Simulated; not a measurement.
**Pressure series in Mg2Sn**

The parent structure is Mg2Sn (space group Fm-3m, No. 225; a = 6.761 Å).

Cell and atoms are relaxed at each pressure.

Method: r2SCAN (PAW; 500 eV plane waves; scalar-relativistic without spin-orbit coupling).

Notes on the quantities. hole mass: degenerate bands, along [100].

```csv
change,volume per atom,electron mass,hole mass
base,25.76 Å³,"1.0 mₑ along k, 0.14 mₑ across (at X)","0.12, 0.24, 0.24 mₑ (at Γ)"
pressure −2 GPa,27.03 Å³,"1.0 mₑ along k, 0.14 mₑ across (at X)","0.11, 0.25, 0.25 mₑ (at Γ)"
pressure −1 GPa,26.36 Å³,"1.0 mₑ along k, 0.14 mₑ across (at X)","0.11, 0.25, 0.25 mₑ (at Γ)"
pressure 0.9 GPa,25.28 Å³,"0.99 mₑ along k, 0.14 mₑ across (at X)","0.13, 0.24, 0.24 mₑ (at Γ)"
pressure 2.1 GPa,24.71 Å³,"1.1 mₑ along k, 0.15 mₑ across (at X)","0.13, 0.24, 0.24 mₑ (at Γ)"
pressure 4.5 GPa,23.72 Å³,–,"0.14, 0.24, 0.24 mₑ (at Γ)"
pressure 9 GPa,(withheld),"0.59 mₑ along k, 0.18 mₑ across (at X)",(withheld)
pressure 15 GPa,20.84 Å³,"0.59 mₑ along k, 0.18 mₑ across (at X)","0.17, 0.24, 0.24 mₑ (at Γ)"
pressure 22.5 GPa,19.50 Å³,"0.60 mₑ along k, 0.17 mₑ across (off the special points)","0.18, 0.24, 0.24 mₑ (at Γ)"
pressure 30 GPa,18.47 Å³,–,–
```

Fill in the withheld entries from the trend.


- pressure 9 GPa, volume per atom: 22.28 Å³
- pressure 9 GPa, hole mass: 0.16, 0.24, 0.24 mₑ (at Γ)

The levels and masses belong to the bands next to the band gap. Load acts through the strain it causes; cell and atoms are relaxed under it. Effective masses come from finite differences of ±0.01 Å⁻¹. Along k means along the line from Γ to the band edge. Whether these cells are dynamically stable was not tested. Competing high-pressure phases were not computed.
